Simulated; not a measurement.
Given:

```
WO3
1.0
    3.80177     0.00000     0.00000
    0.00000     3.80177     0.00000
    0.00000     0.00000     3.79562
W O
1 3
Direct
  0.00000   0.00000   0.00000
  0.00000   0.00000   0.50000
  0.50000   0.00000   0.00000
  0.00000   0.50000   0.00000
```

Method: r2SCAN with spin-orbit coupling, rigid bands (plane waves, PAW). Condition of this run: biaxial stress xx = yy = -1 GPa (compression positive) (the target of the relaxation). Cell: cell and atoms relaxed with r2SCAN, then loaded as said.

Predict the electron conductivity mass (n e² τ/σ) at 300 K, by direction if it differs.

0.30 mₑ.

Predict the hole conductivity mass (n e² τ/σ) at 300 K, by direction if it differs.

1.86 (x), 1.86 (y), 2.2 (z) mₑ.

And the band gap?

0.74 eV at this level; semilocal functionals usually fall short of the measured gap.

Rigid bands, one relaxation time for all states, no polarons.

WO3 under load (space group P4/mmm) is not the form stable at room temperature and pressure; it is a metastable, high-pressure, high- or low-temperature or hypothetical form.
